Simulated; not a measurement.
Consider ZrO$_{2}$ in the fluorite structure (space group Fm-3m, No. 225; a = 5.089 Å).

The other end (x = 1) is HfO2 in the fluorite structure (space group Fm-3m, No. 225): 10.79 Å³/atom, gap 4.30 eV; this end may not be an ambient phase.

Method: Kohn–Sham DFT with the r2SCAN functional, run with PAW and 500 eV plane waves, scalar-relativistic without spin-orbit coupling.

Hf replaces a fraction x of Zr; each row is one arrangement (x, atoms in the cell, starting space group or random), fully relaxed.

One change was made to it. Results:

| quantity | base | after |
|---|---|---|
| mean first-shell distances | – | Zr–O 2.201 Å (end compound 2.204 Å), Hf–O 2.191 Å (end compound 2.190 Å) |
| gap character (in this cell's own zone, which can be folded) | – | indirect, T → Γ |
| band gap | 3.89 eV | 3.97 eV |

What was done to the base?
A) x(Hf) = 0.5, 12 atoms, I4_1/amd
B) x(Hf) = 0.25, 12 atoms, Pmmm
C) x(Hf) = 0.75, 12 atoms, Cmmm
D) x(Hf) = 0.667, 9 atoms, P-3m1

C, x(Hf) = 0.75, 12 atoms, Cmmm. For comparison, the band gap in the other runs: x(Hf) = 0.25, 12 atoms, Pmmm gives 3.88 eV; x(Hf) = 0.667, 9 atoms, P-3m1 gives 4.05 eV; x(Hf) = 0.5, 12 atoms, I4_1/amd gives 4.02 eV.

Each cell is one ordered arrangement of few atoms, which overstates ordering effects compared with a random alloy. Spin-orbit coupling, missing from the scalar runs, can matter with Hf. Whether these cells are dynamically stable was not tested. This is not the structure that ZrO2 has at room temperature and ambient pressure. This is not the structure that HfO2 has at room temperature and ambient pressure. k-point labels follow each cell's own Brillouin zone.
